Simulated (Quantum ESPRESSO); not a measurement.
Quantum ESPRESSO 7.5, DFT, PBE, plane waves, PseudoDojo 0.5 standard norm-conserving PBE (local tails restored to the Coulomb form): unreconstructed Si(100) slab of 9 layers, 1x1, atoms displaced (Si9), unrelaxed, 9 atoms. Basis and mesh were picked for this test and aren't claimed converged.

```yaml
cell: 3.84, 3.84, 34.86 Å; 90, 90, 90°
distance_to_the_nearest_atom: 2.15 to 2.37 Å
task: scf
k mesh: 5×5×1
ecutwfc: 36 Ry
ecutrho: 144 Ry
occupations: smearing
smearing: mv
degauss: 0.02 Ry
conv_thr: 9e-09 Ry
tprnfor: true
tstress: false
k-point pools (-nk): 8
diagonalization: david (default)
k-points computed: 13
bands: 22
electrons: 36
G-vectors of the density: 101171
FFT grid: 27×27×256
```

One run each.

All on 8 ranks. Base settings, kept where nothing else is said: mixing_mode = plain (default), mixing_beta = 0.7 (default), mixing_ndim = 8 (default). The settings tried:
- mixing_mode = local-TF, mixing_beta = 0.4
- mixing_beta = 0.4
- mixing_mode = local-TF
- mixing_ndim = 4
- mixing_mode = TF, mixing_beta = 0.2
- mixing_ndim = 16
- mixing_beta = 0.2
- mixing_mode = local-TF, mixing_beta = 0.1
- mixing_mode = TF
- mixing_beta = 1
- mixing_mode = TF, mixing_beta = 0.1
- the base settings
- mixing_mode = TF, mixing_beta = 1
- mixing_beta = 0.1
- mixing_mode = TF, mixing_beta = 0.4
- mixing_mode = local-TF, mixing_beta = 0.2
- mixing_ndim = 2

### Question
Which settings need the fewest SCF iterations, which the most, and do any fail to converge?

### Answer
Fewest SCF iterations, with those close behind: mixing_beta = 0.4 (15); mixing_mode = local-TF (16); mixing_ndim = 16 (16); the base settings (17). Most among those that reach the base run's result: mixing_mode = TF, mixing_beta = 0.2 (86). No count from: mixing_ndim = 2 (unfinished when stopped at the time that we allowed, after 54 SCF iterations). No convergence: mixing_mode = TF, mixing_beta = 0.1 (not converged after the 100 iterations allowed).

```csv
setting,SCF iterations,end
mixing_beta = 0.4,15,converged
mixing_mode = local-TF,16,converged
mixing_ndim = 16,16,converged
the base settings,17,converged
mixing_beta = 0.2,19,converged
mixing_beta = 1,20,converged
"mixing_mode = local-TF, mixing_beta = 0.4",20,converged
mixing_ndim = 4,21,converged
mixing_beta = 0.1,23,converged
"mixing_mode = local-TF, mixing_beta = 0.2",28,converged
"mixing_mode = TF, mixing_beta = 1",31,converged
"mixing_mode = local-TF, mixing_beta = 0.1",32,converged
mixing_mode = TF,41,converged
"mixing_mode = TF, mixing_beta = 0.4",46,converged
"mixing_mode = TF, mixing_beta = 0.2",86,converged
"mixing_mode = TF, mixing_beta = 0.1",100,not converged
```
